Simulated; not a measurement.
Abridged output:

```
Relaxation: its limit of steps is 50 (relax.max_steps)
Pseudopotential: La, paw, valence charge 11
Crystal: 4 atoms, lattice volume = 154.879 Å³
Basis set: ecut = 500 eV, 3879 PW (Γ), exchange–correlation on 120×120×360 points (64 copies of the dense FFT grid, shifted against one another)
Bands: 27, of which v1, the nominal top of the filled ones, is band 22 counted from 1 (21 counted from 0)
Symmetry: 24 space group operations
k-points: 111 of 1620
Functional: x = r2scan, c = r2scan; τ floored in thin density (d = 2e-4 eV/Å³)
SCF iter   1: F=—  HF=-25058.583027 eV  |F-HF|=—  |Δ(HF+E_count)|=         —  Δρ=8.32e-3  dr2=1.12e-1  dr2_τ=8.51e-3  ethr=1.77e-3  ⟨swp⟩=7.7  Hψ=16992  notcnv=0
SCF iter   2: F=—  HF=-25058.799474 eV  |F-HF|=—  |Δ(HF+E_count)|=   2.16e-1  Δρ=4.22e-3  dr2=2.74e-2  dr2_τ=1.41e-3  ethr=2.55e-4  ⟨swp⟩=2.9  Hψ=6620  notcnv=0
SCF 1 converged in 9 iterations: F = -25058.797053 eV  dr2 = 3.88e-10
relax step   1: F+E_penalty+E_count = -25058.79705289 eV  Δ(F+E_penalty+E_count) = +0.000e0 eV  max|allowed force component| = 4.048e-17 eV/Å  Δτ_max = 0.0000 Å  (9 SCF iters, accepted)
Crystal: 4 atoms, lattice volume = 154.879 Å³
SCF iter   1: F=—  HF=-25058.797053 eV  |F-HF|=—  |Δ(HF+E_count)|=         —  Δρ=4.87e-7  dr2=3.97e-10  dr2_τ=7.51e-12  ethr=1.00e-12  ⟨swp⟩=2.2  Hψ=19265  notcnv=0
SCF iter   2: F=-25058.797053 eV  HF=-25058.797053 eV  |F-HF|=1.53e-10  |Δ(HF+E_count)|=  2.51e-10  Δρ=3.30e-7  dr2=1.73e-10  dr2_τ=1.66e-12  ethr=1.00e-12  ⟨swp⟩=4.1  Hψ=11050  notcnv=0
SCF 2 converged in 2 iterations: F = -25058.797053 eV  dr2 = 1.73e-10
SCF converged after 2 iterations
Free energy (F): -25058.797053 eV
Internal energy: -25058.591099 eV  (E = F + TS)
E sigma→0 (E₀):  -25058.694076 eV
Entropy (-TS):   -0.205954 eV (-51.488 meV/atom)
Fermi energy:    10.606268 eV
--- Forces (eV/Å), atoms counted from 1 ---
  atom   1  La    -0.00000000    -0.00000000    -0.00000000
  atom   2  La     0.00000000    -0.00000000    -0.00000000
  atom   3  La     0.00000000    -0.00000000     0.00000000
  atom   4  La    -0.00000000     0.00000000    -0.00000000
--- Stress (GPa, compression-positive) ---
       -0.774371       0.000000      -0.000000
        0.000000      -0.774371       0.000000
       -0.000000       0.000000      -0.758865
  P = ⅓ Tr σ = -0.7692 GPa (-7.692 kbar)
--- Relaxed structure (1 steps of the walk, 1 accepted, 0 SCFs on fresh bases) ---
  atoms:
    - { symbol: La, position: [0.0, 0.0, 0.0] }
    - { symbol: La, position: [0.0, 0.0, 0.5000000000000001] }
    - { symbol: La, position: [0.33333333333333337, 0.6666666666666669, 0.25000000000000006] }
    - { symbol: La, position: [0.6666666666666667, 0.3333333333333333, 0.7500000000000002] }
```

### Question
What was computed, and what are the main results?

### Answer
La, 4 atoms in the cell, with Kohn–Sham DFT with the r2SCAN functional, run with PAW and 500 eV plane waves, no SOC. The last SCF converged to F = -25058.797053 eV, or -6264.6993 eV per atom, at a pressure of -0.77 GPa. The total energy compares only with runs of the same code, potentials and settings.

The cells carry an imposed strain or load. No phonon test of stability was made. The cell was made from La (space group P6_3/mmc, No. 194) by this change: isotropic strain +1.16 %.

Keys are those of the program.
